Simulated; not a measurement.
**FeB4: response to strain**

The reference is FeB4 (space group Pnnm, No. 58; non-magnetic).

```
FeB4
1.0
    4.46513     0.00000     0.00000
    0.00000     5.26065     0.00000
    0.00000     0.00000     2.98871
Fe B
2 8
Direct
  0.50000   0.00000   0.00000
  0.00000   0.50000   0.50000
  0.16169   0.87350   0.50000
  0.83831   0.12650   0.50000
  0.66169   0.62650   0.00000
  0.33831   0.37350   0.00000
  0.74957   0.81250   0.50000
  0.25043   0.18750   0.50000
  0.24957   0.68750   0.00000
  0.75043   0.31250   0.00000
```

Cartesian axes are those of the cell as printed.

Strains are applied to the cell and any free atomic positions relax; under biaxial strain the out-of-plane vector relaxes too.

Calculations: PBEsol (PAW, spin-orbit coupling left out).

Notes on the quantities. pressure: mean of the normal stresses, compression positive.

```csv
change,volume per atom,pressure
base,7.02 Å³,0.0 GPa
"biaxial strain −2.65 %, plane normal [001], relaxed out of plane",6.78 Å³,12.7 GPa
isotropic strain −5.31 %,5.96 Å³,66.9 GPa
uniaxial strain ε_xx = −2.28 %,6.86 Å³,6.1 GPa
```

Without a gap, meshes like the base's 9×8×14 leave anisotropic stresses uncertain by several tenths of a GPa, and small strain energies with them. No phonon test of stability was made. Starting moments died away, wholly or in part, for the base; another magnetic solution may exist. All final runs are without spin polarisation.
